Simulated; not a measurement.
The reference is ZnInGaO4 (space group R3m, No. 160; a = 3.3150 Å, c = 25.7543 Å (hexagonal axes)), an ordered model with Ga and Zn in separate layers; in the real crystal they share one site at random.

Level of theory: plane-wave PAW DFT at the PBEsol level (unnamed code 420 eV), spin-orbit coupling left out, earlier PAW set.

One change was made to it. Results:

The band gap grows by 0.02 eV to 1.19 eV; the lattice parameter a falls by 0.006 Å, from 3.315 Å to 3.309 Å; the valence-band top at Γ (three highest levels, from the VBM) becomes 0.00, 0.00, -0.58 eV (base: 0.00, 0.00, -0.57 eV).

**Question.** Which of these changes matches the shifts?
A. pressure 22.5 GPa
B. pressure 15 GPa
C. pressure 30 GPa
D. pressure 0.9 GPa
E. pressure 4.5 GPa

**Answer.** D, pressure 0.9 GPa. For comparison, the band gap in the other runs: pressure 22.5 GPa gives 1.58 eV; pressure 15 GPa gives 1.45 eV; pressure 30 GPa gives 1.69 eV; pressure 4.5 GPa gives 1.27 eV.

Load acts through the strain it causes; cell and atoms are relaxed under it. Stability against distortions was not tested. No other phases were tried under pressure.
